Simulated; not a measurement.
**Response to strain in Pt**

Consider Pt in the fcc (Cu type) structure (space group Fm-3m, No. 225; relaxed with 0.1 eV smearing).

```
Pt
1.0
    0.00000     1.98594     1.98594
    1.98594     0.00000     1.98594
    1.98594     1.98594     0.00000
Pt
1
Direct
  0.00000   0.00000   0.00000
```

Cartesian axes are those of the cell as printed.

Strains are applied to the cell and any free atomic positions relax; under biaxial strain the out-of-plane vector relaxes too.

Method: Kohn–Sham DFT with the PBE functional, run with PAW and 420 eV plane waves, spin-orbit coupling left out, earlier PAW set.

Candidates:
(a) biaxial strain −2.51 %, plane normal [001], relaxed out of plane
(b) biaxial strain −2.26 %, plane normal [110], relaxed out of plane
(c) isotropic strain +1.49 %
(d) tensor shear ε_xz = −1.91 %
(e) isotropic strain −2.08 %

Notes on the quantities. energy relative to the base: free energy F.

Problem. Order them by energy relative to the base, lowest first.

Solution. (d) tensor shear ε_xz = −1.91 % (+5.3 meV/atom), (b) biaxial strain −2.26 %, plane normal [110], relaxed out of plane (+12 meV/atom), (a) biaxial strain −2.51 %, plane normal [001], relaxed out of plane (+16 meV/atom), (c) isotropic strain +1.49 % (+23 meV/atom), (e) isotropic strain −2.08 % (+52 meV/atom)

No phonon test of stability was made. All final runs are without spin polarisation. Pt lies near a magnetic instability that expansion can trigger; it was not tested.
